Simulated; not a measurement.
**Antifluorite Li₂O: Voigt–Reuss–Hill bulk modulus by level of theory**

No measured value is used here.

```csv
level (code),value (GPa),cell (Å³/atom)
B3LYP (VWN-RPA form),86.7,8.02
LC-ωPBE,88.6,7.99
r²SCAN0,92.9,7.79
r²SCANh,89.4,7.89
Hartree–Fock,95.3,7.89
```

Each level is taken at its own relaxed cell. Cutoffs differ between the levels. The program's density-functional and Hartree–Fock values are scalar-relativistic unless marked +SOC, with PAW data made under PBE.

The program is a code for electronic structure.
